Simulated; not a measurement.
Ge, response to strain

Base system: Ge in the diamond structure (space group Fd-3m, No. 227; a = 5.762 Å).

Strains are applied to the cell and any free atomic positions relax.

All numbers come from PBE, PAW, 420 eV (no spin-orbit coupling).

Candidates:
(a) isotropic strain +1.50 %
(b) isotropic strain +0.50 %
(c) isotropic strain +2.00 %

Notes on the quantities. energy relative to the base: free energy F.

**Question.** Order them by energy relative to the base, lowest first.

**Answer.** (b) isotropic strain +0.50 % (+1.0 meV/atom), (a) isotropic strain +1.50 % (+8.4 meV/atom), (c) isotropic strain +2.00 % (+15 meV/atom)

No phonon test of stability was made.
